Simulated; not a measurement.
Start of a relaxation of Ga(As,N) alloy cell Ga4As3N (zinc blende start), prepared with a machine-learned potential:

```yaml
crystal:
  lattice:
    - [0.00000, 5.46453, 5.46453]
    - [5.47487, -0.00702, 5.47155]
    - [5.47487, 5.47155, -0.00702]
  atoms:
    - { symbol: Ga, position: [0.01814, 0.02402, 0.93969] }
    - { symbol: Ga, position: [0.96376, 0.03624, 0.53624] }
    - { symbol: Ga, position: [0.00352, 0.49648, 0.99648] }
    - { symbol: Ga, position: [0.01814, 0.43969, 0.52402] }
    - { symbol: Ga, position: [0.51814, 0.02402, 0.93969] }
    - { symbol: Ga, position: [0.46376, 0.03624, 0.53624] }
    - { symbol: Ga, position: [0.50352, 0.49648, 0.99648] }
    - { symbol: Ga, position: [0.51814, 0.43969, 0.52402] }
    - { symbol: As, position: [0.12650, 0.11197, 0.13503] }
    - { symbol: N, position: [0.12629, 0.12371, 0.62371] }
    - { symbol: As, position: [0.11714, 0.63286, 0.13286] }
    - { symbol: As, position: [0.12650, 0.63503, 0.61197] }
    - { symbol: As, position: [0.62650, 0.11197, 0.13503] }
    - { symbol: N, position: [0.62629, 0.12371, 0.62371] }
    - { symbol: As, position: [0.61714, 0.63286, 0.13286] }
    - { symbol: As, position: [0.62650, 0.63503, 0.61197] }
```

Calculation: PBE (plane waves to 420 eV, PAW). Scalar-relativistic, without spin–orbit coupling. Its k-point mesh 4×4×4, Fermi–Dirac width 0.01 eV.

Held fixed: nothing of the cell; free forces relaxed under 0.03 eV/Å.

Question: What does it relax into, and how much energy is released?

Answer: The energy falls by 0.386 eV, and the end has space group Amm2, which the start had and the run cannot lower.

```yaml
crystal:
  lattice:
    - [0.00000, 5.45376, 5.45376]
    - [5.46793, -0.01258, 5.46634]
    - [5.46793, 5.46634, -0.01258]
  atoms:
    - { symbol: Ga, position: [0.01418, 0.01873, 0.95292] }
    - { symbol: Ga, position: [0.97415, 0.02585, 0.52585] }
    - { symbol: Ga, position: [0.00211, 0.49789, 0.99789] }
    - { symbol: Ga, position: [0.01418, 0.45292, 0.51873] }
    - { symbol: Ga, position: [0.51418, 0.01873, 0.95292] }
    - { symbol: Ga, position: [0.47415, 0.02585, 0.52585] }
    - { symbol: Ga, position: [0.50211, 0.49789, 0.99789] }
    - { symbol: Ga, position: [0.51418, 0.45292, 0.51873] }
    - { symbol: As, position: [0.12634, 0.12156, 0.12577] }
    - { symbol: N, position: [0.12114, 0.12886, 0.62886] }
    - { symbol: As, position: [0.12158, 0.62842, 0.12842] }
    - { symbol: As, position: [0.12634, 0.62577, 0.62156] }
    - { symbol: As, position: [0.62634, 0.12156, 0.12577] }
    - { symbol: N, position: [0.62114, 0.12886, 0.62886] }
    - { symbol: As, position: [0.62158, 0.62842, 0.12842] }
    - { symbol: As, position: [0.62634, 0.62577, 0.62156] }
```
